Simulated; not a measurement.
## Sensitivity of a calculation on Nb₁₂O₂₉ (C2/m, 41 atoms in the cell) to its settings

```xyz
41
Lattice="10.2151 -1.8895 0.0000 10.2151 1.8895 0.0000 -6.0600 0.0000 14.2378" Properties=species:S:1:pos:R:3 pbc="T T T"
O     -3.0300     0.0000     7.1189
O      2.9891     0.0000     9.0909
O     11.3811     0.0000     5.1470
O     -3.1153     0.0000    11.2265
O     17.4855     0.0000     3.0113
Nb     0.6814     0.0000    12.8183
Nb    13.6888     0.0000     1.4195
O      0.8120     0.0000    11.0571
O     13.5582     0.0000     3.1807
O     11.4597     0.0000    13.2711
O      2.9105     0.0000     0.9667
Nb    13.6550     0.0000     8.9342
Nb     0.7152     0.0000     5.3036
O     -0.9774     0.0000    13.2213
O     15.3476     0.0000     1.0166
O     -1.0939     0.0000     9.0453
O     15.4641     0.0000     5.1925
O     13.6476     0.0000    11.0058
O      0.7226     0.0000     3.2320
Nb    -2.9935     0.0000     9.0396
Nb    17.3637     0.0000     5.1982
O     -5.1816     0.0000    13.2156
O     19.5518     0.0000     1.0223
O      7.2449     0.0000    13.3864
O      7.1253     0.0000     0.8514
Nb     0.7665     0.0000     9.0182
Nb    13.6036     0.0000     5.2196
O     13.5031     0.0000     7.1887
O      0.8671     0.0000     7.0492
O      7.1469     0.0000     9.1862
O      7.2233     0.0000     5.0516
Nb    13.5710     0.0000    12.8084
Nb     0.7992     0.0000     1.4295
Nb    -3.0564     0.0000    12.8354
Nb    17.4266     0.0000     1.4024
O     15.4453     0.0000     9.1151
O     -1.0751     0.0000     5.1228
O     11.4126     0.0000     9.0809
O      2.9576     0.0000     5.1569
O      2.8394     0.0000    13.1002
O     11.5308     0.0000     1.1376
```

Base run A: PBEsol, default PAW files made with PBE, self-consistent single point.

Its settings: basis.ecutwfc = 30.9 Ry; kpoints.mp_grid.grid = 4 4 1; hamiltonian.xc = pbesol; hamiltonian.pseudopotentials = {kind: paw} (the program's default PAW files); scf.occupations.method = cold; scf.occupations.width = 0.0073 Ry.

The starting cell comes from a database of published, mostly measured structures (it also holds non-ambient and calculated ones), without a prior relaxation at this level. Its lattice was rescaled by a random factor within 2.5 % of one. Spin polarisation is off. In the base run, with a pressure of about 13 GPa the cell is away from its equilibrium volume at this level. In the base run, forces exceed 1 eV/Å. The program's pressure includes its estimate of the finite-basis (Pulay) stress. Without a gap this mesh is coarse (it stands for a supercell whose shortest vector is 15 Å).

ΔF is the free energy per atom less that of run A. 

Run A gave: pressure (GPa) 12.86; largest force (eV/Å) 8.403; k-points 7.

Runs:
- B: kpoints.mp_grid.grid: 4 4 1 → 3 3 1
- C: kpoints.mp_grid.grid: 4 4 1 → 1 1 1; width narrowed by the program to 0.0405 eV
- D: crystal.symmetry.detect: default → false
- E: kpoints.mp_grid.grid: 4 4 1 → 2 2 1; scf.occupations.width: 0.0073 Ry → 0.0022 Ry
- F: scf.eigensolver.kind: default (the program chose band_cg) → davidson
- G: scf.mixing.preconditioner: default (the program chose LDOS) → none
- H: scf.mixing.algorithm: default (the program chose MSR1) → anderson; scf.mixing.beta: default → 0.9

What does run C change against A?

The free energy goes up by 624 meV/atom, the pressure goes from 12.86 to 17.09 GPa and the largest force goes from 8.403 to 11.67 eV/Å.

| run | ΔF (meV/atom) | pressure (GPa) | largest force (eV/Å) | k-points |
|---|---|---|---|---|
| A | 0.00 | 12.86 | 8.403 | 7 |
| B | -4.0 | 12.71 | 8.580 | 4 |
| C | 623.9 | 17.09 | 11.674 | 1 |
| D | 0.00 | 12.86 | 8.403 | 10 |
| E | -25.2 | 11.89 | 8.455 | 3 |
| F | 0.00 | 12.86 | 8.403 | 7 |
| G | 0.00 | 12.86 | 8.403 | 7 |
| H | 0.00 | 12.86 | 8.403 | 7 |

Keys are those of the program.
